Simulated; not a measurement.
From total energies to the order of phases: HfO2 with one La and one Ta

Cells of 16 cation and 32 anion sites of HfO2, atoms and cell relaxed at PBE from the phase named, static lattice at 0 K. Energies are per cation site over the monoclinic cell of the same make-up. Metal guests replace cations. Two guests sit on neighbouring sites. These are ordered model cells; other placings weren't searched. The tetragonal start left its phase on relaxing and isn't shown.

Plane-wave PAW runs of the program, PBE at 420 eV, r2SCAN at 500 eV on the PBE geometry, without spin–orbit coupling or a Hubbard term. No spin polarisation.

```
phase                   total energy of the cell, PBE (eV)  volume (Å³)  highest filled to lowest empty level, PBE (eV)  space group at the end
----------------------  ----------------------------------  -----------  ----------------------------------------------  ----------------------
monoclinic                                     -254523.296        578.9                                            3.63                      P1
polar orthorhombic                             -254522.432        558.5                                            3.72                      P1
antipolar orthorhombic                         -254522.520        552.7                                            3.62                      P1
```

Question: Give each phase's energy per cation site against the monoclinic cell, and name the lowest of the phases shown.

Answer: 
- polar orthorhombic: (-254522.432 − (-254523.296)) eV / 16 = +54 meV
- antipolar orthorhombic: (-254522.520 − (-254523.296)) eV / 16 = +49 meV

The monoclinic cell is the lowest of those shown, at 0 K; surfaces, strain and heat, which films add, aren't in these numbers. On the same geometries r2SCAN gives +33 meV (polar orthorhombic), +21 meV (antipolar orthorhombic).
